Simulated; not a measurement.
Start of a relaxation of ZnO-ML on ZnO-ML (facing Zn atop O, held by symmetry; ZnO-ML a predicted or substrate-bound sheet, here free):

```xyz
4
Lattice="3.2711 0.0000 0.0000 -1.6356 2.8329 0.0000 0.0000 0.0000 21.3500" Properties=species:S:1:pos:R:3 pbc="T T T"
Zn     0.0000     1.8886     9.0000
O      1.6356     0.9443     9.0000
Zn     1.6356     0.9443    12.3500
O      0.0000     0.0000    12.3500
```

The numbers are results of PBE (plane waves to 420 eV, PAW), not measurements. No spin–orbit coupling. Its k-point mesh 12×12×1, Fermi–Dirac width 0.01 eV. A dipole correction is on.

Without a dispersion term the force test is met over a range of spacings. Held fixed: the whole cell; free forces relaxed under 0.012 eV/Å.

Problem. What does it relax into, and how much energy is released?

Solution. The energy falls by 0.032 eV, and the end has space group P3m1, which the start had and the run cannot lower; the largest move of an atom within the cell is 0.311 Å (Zn3).

```xyz
4
Lattice="3.2711 0.0000 0.0000 -1.6356 2.8329 0.0000 0.0000 0.0000 21.3500" Properties=species:S:1:pos:R:3 pbc="T T T"
Zn     0.0000     1.8886     9.2969
O      1.6356     0.9443     9.2670
Zn     1.6356     0.9443    12.0387
O      0.0000     0.0000    12.0974
```
